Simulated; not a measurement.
Consider AlN in the wurtzite structure (space group P6_3mc, No. 186; a = 3.130 Å, c = 5.017 Å). Axes: x lies along a and z along c of the hexagonal cell.

All numbers come from plane-wave PAW DFT at the PBE level (unnamed code 420 eV), no SOC, earlier PAW set.

Base values:

The valence-band top at Γ is 0.00, -0.20, -0.20 eV and the band gap comes out as 4.04 eV.

It is then changed as follows: strain tensor (xx, yy, zz, yz, xz, xy) = (+0.02, −3.68, −0.79, −0.69, +0.67, +1.06) %; the atoms relax in the strained cell.

Question: Estimate the effect on the valence-band top at Γ, largest internal atomic displacement, stress, band gap and energy relative to the base.

Answer: The valence-band top at Γ (three highest levels, from the VBM) goes from 0.00, -0.20, -0.20 eV to 0.00, -0.10, -0.33 eV; the largest internal atomic displacement amounts to 0.026 Å; the stress (xx, yy, zz, yz, xz, xy; compression positive) is (6.46, 15.41, 6.96, 1.36, -1.53, -2.96) GPa; the band gap increases by 0.35 eV to 4.39 eV; the energy goes up by 23 meV/atom.

Whether these cells are dynamically stable was not tested.
